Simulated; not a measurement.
SnO2 under load (space group P4_2/mnm), r2SCAN, rigid bands. Condition of this run: uniaxial stress along c of -4 GPa (compression positive) (the target of the relaxation). Band gap 1.58 eV, N_c = 2.26e18 cm⁻³ and N_v = 4.89e19 cm⁻³ at 300 K, conductivity masses along z (a = (4.75, 0.00, 0.00) Å; b = (0.00, 4.75, 0.00) Å; c = (0.00, 0.00, 3.26) Å) of 0.191 mₑ (electrons) and 1.89 mₑ (holes). Take k_BT = 0.02585 eV.

Problem. Find the intrinsic carrier density and the intrinsic Fermi level.

Solution. n_i = √(N_c N_v) exp(−E_g/2k_BT) = 1.05e19 × exp(−30.56) = 5.6e5 cm⁻³. The level lies (k_BT/2) ln(N_v/N_c) = 40 meV from mid-gap (positive towards the conduction band). Each 0.1 eV added to the gap lowers n_i by a factor of 6.9.

Problem. A film of it is 5 nm thick, with its normal along the direction named. Estimate the confinement energies in an infinite well.

Solution. ħ²π²/(2m t²) = 0.376 eV·nm²/(m/mₑ × t²) gives 78.7 meV for electrons and 7.96 meV for holes, so the gap would widen to about 1.67 eV. Finite barriers and nonparabolic bands lower this, and with several valleys or bands the heaviest mass along the normal sets the lowest level, not this average.

Problem. What built-in voltage has an abrupt junction with N_A = 1e16 and N_D = 1e17 cm⁻³, all dopants ionised?

Solution. V_bi = E_g/e − (k_BT/e) ln(N_c N_v/(N_A N_D)) = 1.58 − 0.02585 × 11.61 = 1.28 V, for the computed gap.

Rigid bands with the computed gap; masses take one relaxation time for all states. Spin-orbit coupling is left out; where it splits the top of the valence band, N_v and the p-type Seebeck coefficient come out somewhat high without it. Geometry: cell and atoms relaxed with PBEsol.
